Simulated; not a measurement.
CO2 on monolayer 1H WS2, one in a 3x3 cell, started at the site 'bridge S-S (span 3.2 Å)'

Host crystal: monolayer 1H WS2, with a band gap (PBE, scalar-relativistic without spin-orbit coupling).

All values below come from PBE with D3(BJ) dispersion (plane waves to 420 eV, PAW).

Slab: 30 atoms; k 2x2x1, smearing 0.01 eV, dipole-corrected; 1 atoms held, the rest relaxed; no symmetry held; no spin, no spin-orbit, no U. At the end no host atom lies within bonding distance. In D3-corrected PBE it is, or lies within 0.03 eV of, the lowest of the starts that converged.

```
Item                                                                                                                   Result
--------------------------------------------------------------------------------------  -------------------------------------
adsorption energy against CO2(g)                                                                                     -0.20 eV
change of the step from the bottom to the top vacuum level, against the clean slab                                  -0.007 eV
energy released by relaxation                                                                                         0.57 eV
height of the binding atom over the mean of the host atoms within 0.3 Å of the top one                               308.7 pm
nearest host atoms of the binding atom                                                  S at 3.47 Å, S at 3.48 Å, S at 4.13 Å
largest move of a host atom                                                                                            0.01 Å
cost                                                                                           around 14 core-minutes (rough)
```

A negative adsorption energy means that the adsorbate is more stable on the surface than in its reference.
